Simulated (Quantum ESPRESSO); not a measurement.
## Quick settings and what they miss: CdSe (P6_3mc, 12 atoms in the cell)

Self-consistent single point.

```
CdSe
1.0
    4.40780     0.00000     0.00000
   -2.20390     3.81726     0.00000
    0.00000     0.00000    21.62888
Cd Se
6 6
Direct
  0.00000   0.00000   0.00000
  0.00000   0.00000   0.50000
  0.66667   0.33333   0.83325
  0.33333   0.66667   0.33325
  0.66667   0.33333   0.16650
  0.33333   0.66667   0.66650
  0.00000   0.00000   0.87460
  0.00000   0.00000   0.37460
  0.66667   0.33333   0.70785
  0.33333   0.66667   0.20785
  0.66667   0.33333   0.04150
  0.33333   0.66667   0.54150
```

Method of the run: PBE, GBRV 1.5 ultrasoft (PBE) pseudopotentials (plane waves; Quantum ESPRESSO).

Base settings: ecutwfc = 40 Ry; ecutrho = 200 Ry; occupations = smearing; smearing = fd; degauss = 0.0099958 Ry; potentials = {Cd: cd_pbe_v1.uspp.F.UPF, Se: se_pbe_v1.uspp.F.UPF}; K_POINTS = automatic 4 4 1 0 0 0; conv_thr = 1e-10 Ry; mixing_beta = 0.7.

Tight run (finer mesh or higher cutoff; not a proven limit): ecutwfc: 40 Ry → 56 Ry; ecutrho: 200 Ry → 280 Ry; conv_thr: 1e-10 Ry → 7.3e-11 Ry; K_POINTS: automatic 4 4 1 0 0 0 → automatic 6 6 2 0 0 0. It gave Fermi level (on the code's own zero) 4.90 eV; pressure -1.29 GPa; largest force (vector length) 0.045 eV/Å.

Quick runs, as changes from the base:
- A: the base itself
- B: ecutwfc: 40 Ry → 20 Ry; ecutrho: 200 Ry → 100 Ry; smearing: fd → gauss; degauss: 0.0099958 Ry → 0.0147 Ry; conv_thr: 1e-10 Ry → 7.3e-05 Ry; K_POINTS: automatic 4 4 1 0 0 0 → automatic 2 2 2 1 1 1
- C: ecutwfc: 40 Ry → 32 Ry; ecutrho: 200 Ry → 160 Ry; smearing: fd → mp; degauss: 0.0099958 Ry → 0.036749 Ry; pseudopotentials: {Cd: cd_pbe_v1.uspp.F.UPF, Se: se_pbe_v1.uspp.F.UPF} → {Cd: cd_lda_v1.uspp.F.UPF, Se: se_lda_v1.uspp.F.UPF}; K_POINTS: automatic 4 4 1 0 0 0 → automatic 2 2 2 0 0 0 [LDA (PZ)]
- D: ecutwfc: 40 Ry → 28 Ry; ecutrho: 200 Ry → 140 Ry; smearing: fd → cold; degauss: 0.0099958 Ry → 0.0147 Ry; K_POINTS: automatic 4 4 1 0 0 0 → automatic 4 4 4 1 1 1
- E: ecutwfc: 40 Ry → 24 Ry; ecutrho: 200 Ry → 120 Ry; pseudopotentials: {Cd: cd_pbe_v1.uspp.F.UPF, Se: se_pbe_v1.uspp.F.UPF} → {Cd: cd_lda_v1.uspp.F.UPF, Se: se_lda_v1.uspp.F.UPF}; K_POINTS: automatic 4 4 1 0 0 0 → automatic 3 3 3 1 1 1 [LDA (PZ)]

Energies are extrapolated to zero smearing width, which holds to low order in the width alone (under cold and Methfessel-Paxton smearing the free energy itself is taken).

Dashes: pressure of B, not trusted under this conv_thr with d or f elements; time of B, under 30 s; energy of C, E, another energy zero.

† marks runs with another functional, U, potentials or spin treatment: their distance from the tight run is not a convergence error alone.

The count of work is k-points × plane waves × bands × iterations; it is no time. Core times come from one kind of shared machine and are given to one figure; runs under 30 s give none.

The starting cell was generated: these elements placed on a structure prototype, without a prior relaxation; it need not be a known phase or ordering of this composition. Its lattice was rescaled by a random factor within 2.5 % of one. The run gives no clean gap (levels at the Fermi energy touch, overlap or are partly filled at this smearing), which alone does not show that the compound is a metal. Without a gap this mesh is coarse (it stands for a supercell whose shortest vector is 18 Å).

| run | energy less tight (meV/atom) | pressure less tight (GPa) | largest miss in a force vector (eV/Å) | count of work / tight | core time / tight (rough) |
|---|---|---|---|---|---|
| A | 34.2 | 0.55 | 0.015 | 0.16 | 0.2 |
| B | 1002.5 | – | 0.071 | 0.014 | – |
| C† | – | -2.03 | 0.260 | 0.12 | 0.1 |
| D | 44.7 | 0.69 | 0.010 | 0.30 | 0.2 |
| E† | – | -9.35 | 0.026 | 0.15 | 0.1 |

Among the runs at the tight run's level, the energy misses run from 34.2 to 1002.5 meV/atom.

Left out of this page: 1 run of the series outside the window shown, repeating another row's setting, or not comparable.
